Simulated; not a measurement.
Pressure series in CsSnI3

The parent structure is CsSnI3 in the cubic perovskite structure (space group Pm-3m, No. 221; a = 6.224 Å).

Cell and atoms are relaxed at each pressure.

Method: Kohn–Sham DFT with the r2SCAN functional, run with PAW and 500 eV plane waves, no spin-orbit coupling.

| case | lattice parameter a | band gap |
|---|---|---|
| base | 6.224 Å | 0.46 eV |
| pressure −2 GPa | 6.587 Å | 1.14 eV |
| pressure −1 GPa | 6.363 Å | 0.76 eV |
| pressure 3 GPa | 5.964 Å | zero |
| pressure 7 GPa | 5.759 Å | zero |
| pressure 15 GPa | 5.508 Å | zero |
| pressure 30 GPa | ? | zero |
| pressure 50 GPa | 5.029 Å | zero |
| pressure 75 GPa | 4.855 Å | zero |
| pressure 100 GPa | 4.726 Å | zero |

### Question
What belongs in the blanks?

### Answer

- pressure 30 GPa, lattice parameter a: 5.239 Å

A case with no gap was solved on a k-mesh chosen for an insulator, which is coarse for it. With I present, leaving out spin-orbit coupling can change the band edges. Load acts through the strain it causes; cell and atoms are relaxed under it. No phonon test of stability was made. Competing high-pressure phases were not computed. The final runs are not spin-polarised. Many cubic perovskites are stable only at high temperature; tilts and polar distortions were not tested. The zero or small gap of CsSnI3 under pressure 3 GPa, CsSnI3 under pressure 7 GPa, CsSnI3 under pressure 15 GPa and CsSnI3 under pressure 30 GPa can change with the level of theory.
